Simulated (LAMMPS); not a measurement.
Pressure dependence of liquid Al at 1210 K, started from the melt.

All values are model results, not measurements: classical MD, pair style eam/fs, file AlFe_mm.eam.fs (LAMMPS).

```csv
P (GPa),state,volume,coordination number,self-diffusion coefficient of Al (not corrected for cell size),viscosity
0,liquid,20.66 ± 0.07 Å³/atom,11.8 (counted to 3.86 Å),(8.82 ± 0.05) × 10^-5 cm²/s,0.96 ± 0.07 mPa s
2,liquid,18.619 ± 0.004 Å³/atom,12.4 (counted to 3.82 Å),(6.54 ± 0.05) × 10^-5 cm²/s,1.32 ± 0.10 mPa s
5,liquid,17.512 ± 0.002 Å³/atom,13.0 (counted to 3.82 Å),(4.65 ± 0.03) × 10^-5 cm²/s,-
```

Caution: the potential EAM-type AlFe_mm.eam.fs is made for dilute Fe in Al.

Caution (rows 2; 5): a run this short can hold a crystal over, or a liquid under, the potential's own melting point, which these runs don't give.

States go by the mean squared displacement: a species diffuses where it passes 1.5 Å², still rises and gives D over 1e-6 cm²/s; a crystal has left its structure where atoms lie 0.35 Å off their sites on average or a cubic box changes its shape by 3 %, or the axial ratios of another lie 8 % off the starting cell's, which the potential's own relaxation can also do.

Errors of D are the spread over four groups of atoms in one short run; a floor of about 5 %, a picked value, is safer.

Errors shown are sampling errors alone.
